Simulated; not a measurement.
Base system: Mg2Si (space group P4/nmm, No. 129; a = 4.141 Å, c = 6.907 Å; a tetragonal cell from a computed database, not the ordinary cubic antifluorite phase, which is a semiconductor).

Method: PBEsol (PAW; 420 eV plane waves; without spin-orbit coupling).

For the base:

* **Volume per atom**: 19.74 Å³
* **Band gap**: zero
* **c/a ratio**: 1.668

The change: a hydrostatic pressure of 5 GPa.

Question: Estimate the effect on the volume per atom, band gap and c/a ratio.

Answer: The volume per atom drops by 1.48 Å³ to 18.26 Å³; the band gap remains zero; the c/a ratio goes up by 0.018 (1.668 → 1.686).

Load acts through the strain it causes; cell and atoms are relaxed under it. No phonon test of stability was made. Competing high-pressure phases were not computed. All final runs are without spin polarisation.
